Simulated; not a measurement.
A periodic model of molten Zr$_{20}$O$_{40}$H$_{2}$: The frame is taken from the liquid, at a set temperature of 3300 K (mean kinetic temperature of the stretch 3118 K), run with the CHGNet potential and a short-range wall. O atoms were pushed apart under 1.9 Å during the dynamics, to hinder bonds among them. The volume is set by the preparation, not predicted. It is a model cell: composition and starting density were chosen by hand, and all elements were melted together. Formal charges leave 2 electrons over. The stretch lasted under a few ps.

```yaml
crystal:
  lattice:
    - [9.26973, 0.00000, 0.00000]
    - [0.00000, 9.26973, 0.00000]
    - [0.00000, 0.00000, 9.26973]
  atoms:
    - { symbol: Zr, position: [0.29290, 0.62620, 0.60890] }
    - { symbol: Zr, position: [0.55237, 0.11598, 0.25645] }
    - { symbol: Zr, position: [0.33213, 0.21235, 0.98222] }
    - { symbol: Zr, position: [0.06662, 0.48762, 0.88153] }
    - { symbol: Zr, position: [0.42071, 0.94690, 0.53112] }
    - { symbol: Zr, position: [0.71425, 0.10460, 0.85893] }
    - { symbol: Zr, position: [0.92387, 0.80070, 0.03825] }
    - { symbol: Zr, position: [0.93622, 0.85022, 0.51990] }
    - { symbol: Zr, position: [0.22785, 0.24806, 0.53767] }
    - { symbol: Zr, position: [0.44097, 0.42822, 0.38880] }
    - { symbol: Zr, position: [0.55840, 0.42509, 0.71693] }
    - { symbol: Zr, position: [0.53057, 0.73532, 0.22682] }
    - { symbol: Zr, position: [0.65917, 0.77955, 0.82900] }
    - { symbol: Zr, position: [0.65856, 0.39657, 0.07632] }
    - { symbol: Zr, position: [0.05837, 0.12123, 0.75323] }
    - { symbol: Zr, position: [0.80636, 0.25545, 0.49081] }
    - { symbol: Zr, position: [0.15646, 0.98472, 0.23764] }
    - { symbol: Zr, position: [0.97279, 0.25148, 0.12538] }
    - { symbol: Zr, position: [0.26310, 0.84999, 0.84290] }
    - { symbol: Zr, position: [0.06485, 0.55134, 0.31287] }
    - { symbol: O, position: [0.10742, 0.99142, 0.46681] }
    - { symbol: O, position: [0.33660, 0.77973, 0.39264] }
    - { symbol: O, position: [0.27078, 0.42877, 0.93773] }
    - { symbol: O, position: [0.60014, 0.51608, 0.23448] }
    - { symbol: O, position: [0.99010, 0.46032, 0.08264] }
    - { symbol: O, position: [0.12506, 0.21378, 0.96638] }
    - { symbol: O, position: [0.43644, 0.30902, 0.16208] }
    - { symbol: O, position: [0.70224, 0.44275, 0.53780] }
    - { symbol: O, position: [0.10497, 0.95050, 0.90482] }
    - { symbol: O, position: [0.10940, 0.24456, 0.30072] }
    - { symbol: O, position: [0.47094, 0.64967, 0.75452] }
    - { symbol: O, position: [0.20109, 0.46567, 0.47049] }
    - { symbol: O, position: [0.37567, 0.12551, 0.43236] }
    - { symbol: O, position: [0.69647, 0.16407, 0.10307] }
    - { symbol: O, position: [0.28369, 0.08768, 0.78926] }
    - { symbol: O, position: [0.63622, 0.54618, 0.93381] }
    - { symbol: O, position: [0.59532, 0.92666, 0.31511] }
    - { symbol: O, position: [0.72535, 0.75057, 0.10045] }
    - { symbol: O, position: [0.24812, 0.82725, 0.63850] }
    - { symbol: O, position: [0.04432, 0.35041, 0.67125] }
    - { symbol: O, position: [0.54183, 0.95062, 0.75716] }
    - { symbol: O, position: [0.88580, 0.08831, 0.65348] }
    - { symbol: O, position: [0.94205, 0.66059, 0.88049] }
    - { symbol: O, position: [0.82933, 0.26430, 0.90445] }
    - { symbol: O, position: [0.97212, 0.04559, 0.14649] }
    - { symbol: O, position: [0.34409, 0.05901, 0.15646] }
    - { symbol: O, position: [0.18053, 0.65566, 0.81562] }
    - { symbol: O, position: [0.66788, 0.23265, 0.65546] }
    - { symbol: O, position: [0.62825, 0.28509, 0.36358] }
    - { symbol: O, position: [0.80257, 0.76681, 0.68433] }
    - { symbol: O, position: [0.38450, 0.38631, 0.63095] }
    - { symbol: O, position: [0.44030, 0.79780, 0.04804] }
    - { symbol: O, position: [0.88327, 0.86014, 0.31783] }
    - { symbol: O, position: [0.33154, 0.56990, 0.23301] }
    - { symbol: O, position: [0.51747, 0.22653, 0.87661] }
    - { symbol: O, position: [0.10503, 0.76398, 0.23806] }
    - { symbol: O, position: [0.49718, 0.57791, 0.50843] }
    - { symbol: O, position: [0.90829, 0.41610, 0.35308] }
    - { symbol: O, position: [0.83159, 0.94453, 0.94793] }
    - { symbol: O, position: [0.01877, 0.66017, 0.52249] }
    - { symbol: H, position: [0.38668, 0.52581, 0.16776] }
    - { symbol: H, position: [0.37721, 0.88999, 0.13384] }
```

Computed with PBE, scalar-relativistic without spin-orbit coupling (plane waves to 420 eV, PAW). Sampling: the zone centre alone; Fermi-Dirac width 0.1 eV; no spin polarisation.

Q: What static pressure (without the ions' kinetic part) does the frame have on this sampling and cutoff?

A: 5.50 GPa

Q: Which atoms bear the largest forces, and how large is the r.m.s. force component?

A: O59 (6.61 eV/Å along [-0.60, 0.45, -0.66]), Zr17 (5.87 eV/Å along [-0.61, -0.19, 0.77]), Zr7 (5.87 eV/Å along [0.36, -0.41, 0.84]), H61 (5.78 eV/Å along [0.30, -0.52, -0.80]), Zr11 (5.34 eV/Å along [0.97, 0.20, 0.16]), O54 (4.88 eV/Å along [-0.45, 0.44, 0.78]), Zr16 (4.74 eV/Å along [-0.10, 0.89, 0.46]), Zr19 (4.64 eV/Å along [0.84, -0.15, 0.53]). The r.m.s. component is 1.85 eV/Å.
